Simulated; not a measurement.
Results of BLYP (PAW) for rutile ZnF2.

Settings: plane-wave cutoff 520 eV, 8×8×12 k mesh (along the axes of the cell as run), Fermi–Dirac smearing 0.01 eV, scalar-relativistic PAW data made under PBE.

Cell (measured lattice):

```xyz
6
Lattice="4.7040 0.0000 0.0000 0.0000 4.7040 0.0000 0.0000 0.0000 3.1340" Properties=species:S:1:pos:R:3 pbc="T T T"
Zn     0.0000     0.0000     0.0000
Zn     2.3520     2.3520     1.5670
F      1.4225     1.4225     0.0000
F      3.7745     0.9295     1.5670
F      0.9295     3.7745     1.5670
F      3.2815     3.2815     0.0000
```

Problem. Estimate the band gap that the calculation returns.

Solution. 
band gap: 3.63 eV (direct)

Measured, for comparison: band gap 7.5 ± 0.5 eV (temperature not stated, midpoint of the printed range; as tabulated in Kurzydłowski et al. (2020), arXiv:1912.01850). Computed (rounded) less measured: band gap not scored (a reference that its source doubts or gives as a wide range).

Note: cell and atoms aren't relaxed at this level (pressure 8.7 GPa).

The computed numbers hold no vibrational or temperature effects.

The program is a code for electronic structure.
